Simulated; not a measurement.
A structure of 4H silicon carbide (0 0 1) on 3C silicon carbide (1 1 1) (film strained to the substrate, faces as cut) off equilibrium:

```yaml
crystal:
  lattice:
    - [3.09713, 0.00000, -0.00257]
    - [1.54856, 2.68219, 0.01566]
    - [-0.41828, -0.88585, 35.84369]
  atoms:
    - { symbol: C, position: [0.01184, 0.59093, 0.02788] }
    - { symbol: C, position: [0.28236, 0.89677, 0.09667] }
    - { symbol: C, position: [0.61350, 0.25244, 0.16697] }
    - { symbol: C, position: [0.94895, 0.60671, 0.23734] }
    - { symbol: C, position: [0.29512, 0.94720, 0.30789] }
    - { symbol: C, position: [0.64397, 0.27661, 0.37869] }
    - { symbol: Si, position: [0.94769, 0.55894, 0.07762] }
    - { symbol: Si, position: [0.27993, 0.91429, 0.14890] }
    - { symbol: Si, position: [0.61476, 0.26932, 0.21952] }
    - { symbol: Si, position: [0.96033, 0.61107, 0.28991] }
    - { symbol: Si, position: [0.30949, 0.93921, 0.36000] }
    - { symbol: Si, position: [0.70392, 0.17315, 0.42887] }
    - { symbol: Si, position: [0.40443, 0.78895, 0.48391] }
    - { symbol: Si, position: [0.42741, 0.79284, 0.62371] }
    - { symbol: Si, position: [0.74862, 0.12545, 0.55341] }
    - { symbol: Si, position: [0.10231, 0.46643, 0.69428] }
    - { symbol: C, position: [0.41347, 0.78981, 0.53470] }
    - { symbol: C, position: [0.43490, 0.79584, 0.67638] }
    - { symbol: C, position: [0.75961, 0.12276, 0.60566] }
    - { symbol: C, position: [0.08320, 0.42406, 0.45925] }
    - { symbol: Si, position: [0.43377, 0.81767, 0.76479] }
    - { symbol: Si, position: [0.42471, 0.86529, 0.90644] }
    - { symbol: Si, position: [0.76236, 0.17397, 0.83554] }
    - { symbol: Si, position: [0.08937, 0.55548, 0.97787] }
    - { symbol: C, position: [0.42916, 0.83578, 0.81748] }
    - { symbol: C, position: [0.42197, 0.88325, 0.95869] }
    - { symbol: C, position: [0.75815, 0.19346, 0.88820] }
    - { symbol: C, position: [0.10029, 0.47989, 0.74705] }
```

Calculation: PBE (plane waves to 420 eV, PAW). No spin–orbit coupling; the runs are not spin-polarised. Its k-point mesh 9×9×1, Fermi–Dirac width 0.05 eV.

Task: What forces act on the atoms (eV/Å, in the order given), and what is the pressure?

Result: 
```tsv
atom	Fx	Fy	Fz
C1	-0.094	-0.263	0.011
C2	0.117	0.125	-0.355
C3	0.028	0.001	0.069
C4	0.038	-0.063	0.227
C5	0.007	-0.024	-0.053
C6	-0.024	-0.032	-1.134
Si7	0.180	0.056	0.630
Si8	0.048	0.006	0.181
Si9	0.005	-0.043	-0.237
Si10	-0.036	-0.012	-0.182
Si11	-0.002	0.015	0.263
Si12	-0.009	0.315	-1.151
Si13	0.013	-0.133	0.803
Si14	-0.004	-0.013	0.058
Si15	0.001	-0.006	-0.513
Si16	-0.032	0.029	0.118
C17	0.004	-0.124	1.153
C18	-0.007	0.061	-0.184
C19	-0.004	0.060	0.263
C20	0.003	-0.057	0.498
Si21	-0.015	0.037	0.206
Si22	-0.025	0.013	-0.364
Si23	-0.006	0.030	0.009
Si24	-0.131	0.011	-0.800
C25	0.013	-0.019	-0.104
C26	-0.080	0.029	0.515
C27	0.003	-0.014	0.190
C28	0.008	0.013	-0.118
```

Pressure: 0.72 GPa.
